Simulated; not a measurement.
**Cu on the 1x1 (10-10) surface of wurtzite AlN (cut with top plane Al + N), one in a 1x1 cell, started at the site 'top Al #2'**

Host crystal: wurtzite AlN, with a band gap (PBE, scalar-relativistic without spin-orbit coupling).

Method: PBE (plane waves to 420 eV, PAW).

Model: 17-atom slab, 8.9 Å thick at the start under the adsorbate (thin), 6x4x1 mesh, Fermi-Dirac 0.01 eV, dipole correction, 8 atoms held, the rest relaxed; start symmetry kept, larger cells not searched; spin-polarised, no spin-orbit, no U, no dispersion correction. The starting moment vanished. With an odd number of electrons in the cell and no moment, the slab is metallic, though the coarse mesh has no level at the Fermi energy. At the end it is bonded to 3 Al. In PBE this state lies 0.13 eV over the lowest of the starts that converged ('top Al').

| Property | Result |
|---|---|
| adsorption energy against an atom of fcc Cu | 1.63 eV |
| change of the step from the bottom to the top vacuum level, against the clean slab | 0.35 eV |
| energy released by relaxation | 0.60 eV |
| height of the binding atom over the mean of the host atoms within 0.3 Å of the top one | 1.394 Å |
| magnetic moment of the cell | 0.00 μB |
| nearest host atoms of the binding atom | Al at 2.46 Å, N at 2.50 Å, N at 2.59 Å |
| largest move of a host atom | 0.32 Å |
| note | in the relaxation the adsorbate left its starting site by 0.8 Å |
| cost | roughly 5 core-minutes |

A negative adsorption energy means that the adsorbate is more stable on the surface than in its reference.
